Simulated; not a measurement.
Phonon-limited resistivity of AuSn (P6_3/mmc) against temperature in μΩ·cm, the program with PBEsol, DFPT electron-phonon coupling, linearised Boltzmann equation, harmonic crystal at a fixed cell. x, y and z are the axes of this cell:
```yaml
crystal:
  lattice:
    - [4.33619, 0.00000, 0.00000]
    - [-2.16810, 3.75525, 0.00000]
    - [0.00000, 0.00000, 5.53277]
  atoms:
    - { symbol: Sn, position: [0.66667, 0.33333, 0.75000] }
    - { symbol: Sn, position: [0.33333, 0.66667, 0.25000] }
    - { symbol: Au, position: [0.00000, 0.00000, 0.50000] }
    - { symbol: Au, position: [0.00000, 0.00000, 0.00000] }
```

```csv
T,"ρ (x, y)",ρ (z)
50 K,1.25,1.71
77 K,2.3,___
100 K,3.1,4.3
150 K,4.9,6.8
200 K,6.6,9.2
250 K,8.4,11.6
273 K,9.2,___
300 K,10.1,___
350 K,11.8,16.3
400 K,13.5,18.7
```

Q: What belongs in the gaps?

A: 
- 77 K, ρ (z): 3.1
- 273 K, ρ (z): 12.7
- 300 K, ρ (z): 13.9

A metal at this level (no band gap). Only scattering by harmonic phonons is included (no impurities, grain boundaries, electron-electron scattering or thermal expansion). Spin-orbit coupling is left out, which matters with elements this heavy. The squared frequency of the phonon mode least converged on the k mesh is uncertain by just over a quarter. Halving the electron mesh (24x24x16) moves the resistivity by up to 6 %. Smearing 0.20 eV; phonons on a 4x4x3 q mesh, which this run doesn't test and which matters most at low temperature.

Formula and space group known from diffraction (Crystallography Open Database), not checked to be the room-temperature form: AuSn (P6_3/mmc).
